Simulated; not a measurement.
## Effect of ↑↓ start, q = (0, 0, 1/2), 2 atoms on Cr

The reference is Cr in the bcc (W type) structure (space group Im-3m, No. 229; a = 2.814 Å; non-magnetic).

One thing is altered: the moments start antiparallel in the pattern ↑↓ in a 2-atom cell (cell doubled with q = (0, 0, 1/2) in the reciprocal basis of the base), and the cell is relaxed again.

Method: PBEsol, spin-orbit coupling left out, earlier PAW set. Γ-centred 23×23×23 mesh, Fermi–Dirac width 0.05 eV.

The volume per atom is still 11.15 Å³ and the shortest interatomic distance stays 2.437 Å. The energy hardly moves, since both runs end in the same non-magnetic state, and the band gap remains zero.

Final structure:

```
Cr
1.0
   -1.40739     1.40739     1.40685
    1.40739    -1.40739     1.40685
    1.40739     1.40739    -1.40685
Cr
1
Direct
  0.00000   0.00000   0.00000
```

Stability against distortions was not tested. Starting moments died away, wholly or in part, for ↑↓ start, q = (0, 0, 1/2), 2 atoms and the base; another magnetic solution may exist. The final runs are not spin-polarised. Real Cr is antiferromagnetic at low temperature and ambient pressure, an order that this cell doesn't hold.
